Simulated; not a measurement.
Slip on {111} along 1/2<110> across rock salt crystals. Tilted periodic cells with one fault, atoms relaxed along the normal alone, height of the stack held; peaks read from 12 or 18 points a line.

Candidates: AgCl (rock salt), cut in the gap of 1.62 Å; NaF (rock salt), cut in the gap of 1.36 Å; LiCl (rock salt), cut in the gap of 1.49 Å; PbS (rock salt), cut in the gap of 1.73 Å. Scalar-relativistic, no spin-orbit coupling.

**Question.** Order them by highest fault energy (lowest first) at the level PBE.

**Answer.** AgCl (rock salt), cut in the gap of 1.62 Å (0.15 J/m²), LiCl (rock salt), cut in the gap of 1.49 Å (0.33 J/m²), PbS (rock salt), cut in the gap of 1.73 Å (0.56 J/m²), NaF (rock salt), cut in the gap of 1.36 Å (0.72 J/m²)
